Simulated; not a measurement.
A structure of Rh-slab on Ti-slab (a run towards one local minimum of the spacing) (layers strained to one cell) off equilibrium:

```
CELL_PARAMETERS angstrom
      7.61770     0.00000     0.00000
     -3.80885     6.59712     0.00000
      0.00000     0.00000    34.12500
ATOMIC_POSITIONS crystal
  Ti 0.19048 0.23809 0.26374
  Ti 0.33333 0.66667 0.26374
  Ti 0.47619 0.09524 0.26374
  Ti 0.61905 0.52381 0.26374
  Ti 0.76191 0.95238 0.26374
  Ti 0.90476 0.38095 0.26374
  Ti 0.04762 0.80952 0.26374
  Ti 0.23809 0.04762 0.33114
  Ti 0.38095 0.47619 0.33114
  Ti 0.52381 0.90476 0.33114
  Ti 0.66667 0.33333 0.33114
  Ti 0.80952 0.76191 0.33114
  Ti 0.95238 0.19048 0.33114
  Ti 0.09524 0.61905 0.33114
  Ti 0.19048 0.23809 0.39853
  Ti 0.33333 0.66667 0.39853
  Ti 0.47619 0.09524 0.39853
  Ti 0.61905 0.52381 0.39853
  Ti 0.76191 0.95238 0.39853
  Ti 0.90476 0.38095 0.39853
  Ti 0.04762 0.80952 0.39853
  Ti 0.23809 0.04762 0.46593
  Ti 0.38095 0.47619 0.46593
  Ti 0.52381 0.90476 0.46593
  Ti 0.66667 0.33333 0.46593
  Ti 0.80952 0.76191 0.46593
  Ti 0.95238 0.19048 0.46593
  Ti 0.09524 0.61905 0.46593
  Rh 0.11111 0.22222 0.54389
  Rh 0.11111 0.55556 0.54389
  Rh 0.11111 0.88889 0.54389
  Rh 0.44444 0.22222 0.54389
  Rh 0.44445 0.55556 0.54389
  Rh 0.44444 0.88889 0.54389
  Rh 0.77778 0.22222 0.54389
  Rh 0.77778 0.55556 0.54389
  Rh 0.77778 0.88889 0.54389
  Rh 0.22222 0.44444 0.60801
  Rh 0.22222 0.77778 0.60801
  Rh 0.22222 0.11111 0.60801
  Rh 0.55555 0.44444 0.60801
  Rh 0.55556 0.77778 0.60801
  Rh 0.55556 0.11111 0.60801
  Rh 0.88889 0.44444 0.60801
  Rh 0.88889 0.77778 0.60801
  Rh 0.88889 0.11111 0.60801
  Rh 0.33333 0.33333 0.67213
  Rh 0.33333 0.66667 0.67213
  Rh 0.33333 0.00000 0.67213
  Rh 0.66667 0.33333 0.67213
  Rh 0.66667 0.66667 0.67213
  Rh 0.66667 0.00000 0.67213
  Rh 0.00000 0.33333 0.67213
  Rh 0.00000 0.66667 0.67213
  Rh 0.00000 0.00000 0.67213
  Rh 0.11111 0.22222 0.73625
  Rh 0.11111 0.55556 0.73625
  Rh 0.11111 0.88889 0.73625
  Rh 0.44444 0.22222 0.73625
  Rh 0.44445 0.55556 0.73625
  Rh 0.44444 0.88889 0.73625
  Rh 0.77778 0.22222 0.73625
  Rh 0.77778 0.55556 0.73625
  Rh 0.77778 0.88889 0.73625
```

Computed with PBE+D3(BJ) (plane waves to 420 eV, PAW). Scalar-relativistic, without spin–orbit coupling; the runs are not spin-polarised. Its k-point mesh 5×5×1, Fermi–Dirac width 0.05 eV. A dipole correction is on.

Question: What forces act on the atoms (eV/Å, in the order given)?

Answer: 
```csv
atom,Fx,Fy,Fz
Ti1,0.000,-0.001,0.411
Ti2,0.000,0.000,0.406
Ti3,0.001,0.004,0.405
Ti4,0.003,-0.003,0.405
Ti5,0.001,0.000,0.411
Ti6,-0.004,-0.001,0.405
Ti7,-0.001,0.001,0.411
Ti8,0.006,-0.004,-0.546
Ti9,0.002,0.000,-0.519
Ti10,-0.001,0.002,-0.519
Ti11,0.000,0.000,-0.551
Ti12,-0.006,-0.004,-0.546
Ti13,0.000,0.007,-0.546
Ti14,-0.001,-0.002,-0.519
Ti15,0.021,0.009,0.399
Ti16,0.000,0.000,0.348
Ti17,0.003,0.033,0.416
Ti18,0.027,-0.019,0.416
Ti19,-0.019,0.014,0.399
Ti20,-0.030,-0.014,0.416
Ti21,-0.002,-0.023,0.399
Ti22,0.037,0.082,1.337
Ti23,-0.050,-0.364,1.326
Ti24,0.340,0.139,1.326
Ti25,0.000,0.000,1.242
Ti26,0.053,-0.073,1.337
Ti27,-0.090,-0.009,1.337
Ti28,-0.290,0.225,1.326
Rh29,0.189,0.064,-1.998
Rh30,0.126,-0.163,-1.697
Rh31,-0.039,-0.196,-1.998
Rh32,0.036,0.130,-2.065
Rh33,0.078,0.190,-1.697
Rh34,-0.204,-0.027,-1.697
Rh35,-0.131,-0.034,-2.065
Rh36,0.095,-0.097,-2.065
Rh37,-0.150,0.132,-1.998
Rh38,0.097,-0.050,0.006
Rh39,-0.092,-0.059,0.006
Rh40,-0.042,-0.101,0.058
Rh41,-0.053,0.044,-0.110
Rh42,-0.005,0.109,0.006
Rh43,-0.012,-0.068,-0.110
Rh44,0.065,0.024,-0.110
Rh45,-0.067,0.087,0.058
Rh46,0.109,0.014,0.058
Rh47,-0.019,0.004,0.156
Rh48,0.000,0.000,0.163
Rh49,-0.016,0.004,0.153
Rh50,0.000,0.000,0.132
Rh51,0.012,0.012,0.153
Rh52,0.006,-0.018,0.156
Rh53,0.005,-0.016,0.153
Rh54,0.013,0.014,0.156
Rh55,0.000,0.000,0.120
Rh56,-0.004,0.004,0.560
Rh57,0.016,-0.003,0.560
Rh58,0.005,0.001,0.560
Rh59,-0.018,0.004,0.529
Rh60,-0.005,0.015,0.560
Rh61,-0.010,-0.012,0.560
Rh62,0.006,-0.018,0.529
Rh63,0.013,0.014,0.529
Rh64,-0.001,-0.005,0.560
```
